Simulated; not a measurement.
CH3 on the 1x1 (10-10) surface of wurtzite AlN (cut with top plane Al + N), one in a 1x1 cell, energies for each (15.7 Å²). Energies are against CH4(g) − ½ H2(g), without zero-point or thermal terms; each row is named by its start (#2, #3: further inequivalent places of a kind). No converged result for: 1 more start.

Host crystal: wurtzite AlN, with a band gap (PBE, scalar-relativistic without spin-orbit coupling).

Calculation: PBE (plane waves to 420 eV, PAW).

Set-up: 20 atoms, 8.9 Å thick at the start under the adsorbate (thin: gaps and levels are the slab's own); mesh 6x4x1; 0.01 eV smearing; dipole correction on; 8 atoms held, the rest relaxed; each run with such symmetry as its start has; spin-polarised, no spin-orbit, no U, no dispersion correction.

A negative adsorption energy means that the adsorbate is more stable on the surface than in its reference. Starts that drift may end in the same place. Heights count from the host atoms within 0.3 Å of the top one.

| starting site | E_ads (eV) | height (Å) | nearest host atom (Å) | bonded to | change of the vacuum step (eV) | lateral drift (Å) | moment (μB) |
|---|---|---|---|---|---|---|---|
| top Al | 1.56 | 1.96 | Al 2.00 | Al | 0.65 | 0.6 | 1.0 |
| top Al #2 | 1.56 | 1.96 | Al 2.00 | Al | 0.65 | 2.6 | 1.0 |
| hollow Al-Al-N-N | 1.56 | 1.95 | Al 2.00 | Al | 0.65 | 1.9 | 1.0 |
| hollow beside Al | 1.56 | 1.96 | Al 2.00 | Al | 0.65 | 1.6 | 1.0 |
| bridge Al-Al-Al-N (span 3.1 Å) | 1.56 | 1.95 | Al 2.00 | Al | 0.65 | 2.0 | 1.0 |
